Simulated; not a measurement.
Consider the energy of one form of H3C4 over another. Both are molecular crystals of pentalene, C8H6, that differ in packing. The value is E(A) − E(B), in meV per atom.

A: H3C4 (Pna2₁), 56 atoms in the cell; this is a structure built by hand that this text hasn't matched to a measured one, k-point mesh 3×6×4 on the run's own vectors.
```yaml
crystal:
  lattice:
    - [10.80993, 0.00000, 0.00000]
    - [0.00000, 5.58543, 0.00000]
    - [0.00000, 0.00000, 9.06008]
  atoms:
    - { symbol: C, position: [0.51472, 0.64929, 0.45115] }
    - { symbol: C, position: [0.52131, 0.79401, 0.32959] }
    - { symbol: C, position: [0.60494, 0.99153, 0.36631] }
    - { symbol: C, position: [0.65844, 0.19623, 0.31341] }
    - { symbol: C, position: [0.73672, 0.29891, 0.43252] }
    - { symbol: C, position: [0.72954, 0.15515, 0.55453] }
    - { symbol: C, position: [0.64683, 0.95606, 0.51762] }
    - { symbol: C, position: [0.59358, 0.75062, 0.57002] }
    - { symbol: H, position: [0.45999, 0.48704, 0.46184] }
    - { symbol: H, position: [0.47330, 0.76870, 0.22544] }
    - { symbol: H, position: [0.64833, 0.27382, 0.20404] }
    - { symbol: H, position: [0.79091, 0.46208, 0.42228] }
    - { symbol: H, position: [0.77581, 0.18625, 0.65932] }
    - { symbol: H, position: [0.60397, 0.67120, 0.67895] }
    - { symbol: C, position: [0.48528, 0.35071, 0.95115] }
    - { symbol: C, position: [0.47869, 0.20599, 0.82959] }
    - { symbol: C, position: [0.39506, 0.00847, 0.86631] }
    - { symbol: C, position: [0.34156, 0.80377, 0.81341] }
    - { symbol: C, position: [0.26328, 0.70109, 0.93252] }
    - { symbol: C, position: [0.27046, 0.84485, 0.05453] }
    - { symbol: C, position: [0.35317, 0.04394, 0.01762] }
    - { symbol: C, position: [0.40642, 0.24938, 0.07002] }
    - { symbol: H, position: [0.54001, 0.51296, 0.96184] }
    - { symbol: H, position: [0.52670, 0.23130, 0.72544] }
    - { symbol: H, position: [0.35167, 0.72618, 0.70404] }
    - { symbol: H, position: [0.20909, 0.53792, 0.92228] }
    - { symbol: H, position: [0.22419, 0.81375, 0.15932] }
    - { symbol: H, position: [0.39603, 0.32880, 0.17895] }
    - { symbol: C, position: [0.98528, 0.14929, 0.95115] }
    - { symbol: C, position: [0.97869, 0.29401, 0.82959] }
    - { symbol: C, position: [0.89506, 0.49153, 0.86631] }
    - { symbol: C, position: [0.84156, 0.69623, 0.81341] }
    - { symbol: C, position: [0.76328, 0.79891, 0.93252] }
    - { symbol: C, position: [0.77046, 0.65515, 0.05453] }
    - { symbol: C, position: [0.85317, 0.45606, 0.01762] }
    - { symbol: C, position: [0.90642, 0.25062, 0.07002] }
    - { symbol: H, position: [0.04001, 0.98704, 0.96184] }
    - { symbol: H, position: [0.02670, 0.26870, 0.72544] }
    - { symbol: H, position: [0.85167, 0.77382, 0.70404] }
    - { symbol: H, position: [0.70909, 0.96208, 0.92228] }
    - { symbol: H, position: [0.72419, 0.68625, 0.15932] }
    - { symbol: H, position: [0.89603, 0.17120, 0.17895] }
    - { symbol: C, position: [0.01472, 0.85071, 0.45115] }
    - { symbol: C, position: [0.02131, 0.70599, 0.32959] }
    - { symbol: C, position: [0.10494, 0.50847, 0.36631] }
    - { symbol: C, position: [0.15844, 0.30377, 0.31341] }
    - { symbol: C, position: [0.23672, 0.20109, 0.43252] }
    - { symbol: C, position: [0.22954, 0.34485, 0.55453] }
    - { symbol: C, position: [0.14683, 0.54394, 0.51762] }
    - { symbol: C, position: [0.09358, 0.74938, 0.57002] }
    - { symbol: H, position: [0.95999, 0.01296, 0.46184] }
    - { symbol: H, position: [0.97330, 0.73130, 0.22544] }
    - { symbol: H, position: [0.14833, 0.22618, 0.20404] }
    - { symbol: H, position: [0.29091, 0.03792, 0.42228] }
    - { symbol: H, position: [0.27581, 0.31375, 0.65932] }
    - { symbol: H, position: [0.10397, 0.82880, 0.67895] }
```

B: H3C4 (P2₁/c), 56 atoms in the cell; this is a structure built by hand that this text hasn't matched to a measured one, k-point mesh 4×4×5 on the run's own vectors.
```xyz
56
Lattice="10.4128 0.0000 -0.3054 0.0000 8.0615 0.0000 -2.6518 0.0000 6.6870" Properties=species:S:1:pos:R:3 pbc="T T T"
C      6.1429     5.3582     1.4229
C      5.3193     4.3144     1.7351
C      5.8813     3.6664     2.9288
C      5.7134     2.6440     3.8199
C      6.8244     2.7033     4.8061
C      7.6480     3.7473     4.4939
C      7.0859     4.3952     3.3003
C      7.2539     5.4176     2.4091
H      6.0379     6.0500     0.5922
H      4.4207     4.0141     1.2033
H      4.9274     1.8933     3.8460
H      6.9295     2.0115     5.6368
H     -1.8662     4.0475     5.3311
H      8.0399     6.1682     2.3830
C      1.6180     2.7033     4.9588
C      2.4416     3.7472     4.6465
C      1.8796     4.3951     3.4529
C      2.0476     5.4175     2.5617
C      0.9366     5.3582     1.5756
C      0.1130     4.3143     1.8877
C      0.6750     3.6663     3.0814
C      0.5071     2.6439     3.9726
H      1.7231     2.0116     5.7895
H      3.3403     4.0474     5.1783
H      2.8335     6.1682     2.5357
H      0.8314     6.0500     0.7449
H      9.6272     4.0140     1.0505
H     -0.2790     1.8933     3.9986
C      2.9439     1.3275     1.6153
C      3.7676     0.2836     1.3030
C      3.2055     7.6972     0.1094
C      0.7216     6.6747     5.9052
C     -0.3894     6.7341     4.9191
C     -1.2129     7.7780     5.2312
C     -0.6509     0.3645     6.4249
C      1.8330     1.3868     0.6291
H      3.0490     2.0192     2.4460
H      4.6662     8.0449     1.8348
H      1.5076     5.9241     5.8792
H     -0.4945     6.0423     4.0884
H      8.3013     0.0168     4.3940
H      1.0470     2.1375     0.6551
C      4.8170     6.7341     4.7664
C      3.9934     7.7779     5.0786
C      4.5554     0.3644     6.2723
C      7.0393     1.3868     0.4764
C      8.1503     1.3275     1.4626
C      8.9739     0.2835     1.1504
C      8.4119     7.6971    -0.0432
C      5.9280     6.6747     5.7526
H      4.7119     6.0423     3.9357
H      3.0948     0.0166     4.5468
H      6.2533     2.1375     0.5025
H      8.2554     2.0192     2.2933
H     -0.5403     8.0448     1.9876
H      6.7140     5.9240     5.7265
```

Plane-wave PAW calculations with the program, its default PAW set, cutoff 420 eV, 500 eV for r2SCAN. The structures are at rest with PBE+D3(BJ); other levels are single points on them. HSE06 runs on coarser k-point meshes, mended by the PBE difference between the two meshes. Neutral cells; Fermi-Dirac smearing of at most 0.05 eV in the solids, energies taken to zero width. The lattices are those relaxed with PBE+D3(BJ), so at other levels the solids can be strained, which adds to the spread. Larger cells are relaxed from a start prepared with the learned potential CHGNet, on a coarser mesh till forces fall under 0.03 eV/Å, which some starts already meet. A dispersion term (D3(BJ), or D4 for r2SCAN) was computed beside these levels and is taken off wherever the name lacks it. Static lattices, no vibrational contributions. The structures are the rest points that the relaxations reached, not proven lowest.

Problem. What is the computed value (PBE)?

Solution. 1 meV/atom for A less B, too close to call.

Problem. How does the value move with the functional?

Solution. 
```
Functional  value (meV/atom)  less PBE
----------  ----------------  --------
PBE+D3(BJ)                 0        -1
r2SCAN                     2         1
HSE06                      3         2
```

The levels shown span only 3 meV/atom, too little to tell them apart.
